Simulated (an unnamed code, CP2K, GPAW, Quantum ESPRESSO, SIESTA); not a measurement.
Code comparison for PbS (Fm-3m, 2 atoms in the cell)

Self-consistent single point.

```
PbS
1.0
    0.00000     2.97000     2.97000
    2.97000     0.00000     2.97000
    2.97000     2.97000     0.00000
Pb S
1 1
Cartesian
  0.00000   0.00000   0.00000
  2.97000   2.97000   2.97000
```

All programs got the same cell, k-point mesh and kind of occupations (in the unnamed code's words: kpoints.mp_grid.grid = 7 7 7; scf.occupations.method = fermi_dirac; scf.occupations.width = 0.05 eV); potentials, basis and cutoffs are each program's usual ones.

```json
[
 {"code": "Quantum ESPRESSO", "model": "PBE, PSlibrary PAW (PBE) pseudopotentials", "pressure (GPa)": "1.25", "k-points": "20", "cutoff": "55 Ry"},
 {"code": "SIESTA", "model": "GGA PBE, numerical atomic orbitals TZP, PseudoDojo PBE standard norm-conserving potentials (rewritten from UPF to PSML)", "pressure (GPa)": "2.35", "k-points": "172", "cutoff": "grid 350 Ry"},
 {"code": "unnamed code", "model": "PBE, default PAW files", "pressure (GPa)": "1.90", "k-points": "20", "cutoff": "default"},
 {"code": "GPAW", "model": "PBE, GPAW PAW datasets PBE (gpaw-data 1.0.1)", "pressure (GPa)": "1.65", "k-points": "20", "cutoff": "550 eV"},
 {"code": "CP2K", "model": "PBE, GPW, DZVP-MOLOPT-SR-GTH basis, GTH-PBE potentials (GTH_POTENTIALS)", "pressure (GPa)": "1.89", "k-points": "172", "cutoff": "grid 400 Ry"}
]
```

The spread over the programs that give each value: pressure within 1.10 GPa.

The starting cell has typed, rounded lattice constants, without a prior relaxation at this level. On the unnamed code's run: Spin-orbit coupling is off. A gap is left out here, as mesh or smearing make it unsure.

Question: Why do the programs differ, and what cannot be compared?

Answer: Differences of this kind can come from the potentials, where these differ, and from what each basis and cutoff leave unconverged. The valence holds different numbers of electrons (Quantum ESPRESSO 20, SIESTA 20, the unnamed code 20, GPAW 20, CP2K 10). The zero of total energies and Fermi levels follows the potentials and each program's conventions, so they are not compared here. SIESTA and CP2K use small atom-centred bases, whose incompleteness enters pressures, forces and empty levels differently from a plane-wave cutoff. The unnamed code's pressure is given at a fixed set of plane waves, as the other plane-wave codes print theirs. The programs reduce the same mesh by symmetry to different extents, which changes the work and not the result.

This mesh misses zone-boundary points where a band edge of such crystals can lie, so no gaps are given.

Left out of this page: ABINIT (with a known weakness of the program); Elk and FLEUR (not drawn, or without a comparable value).

Keys are those of the unnamed code.
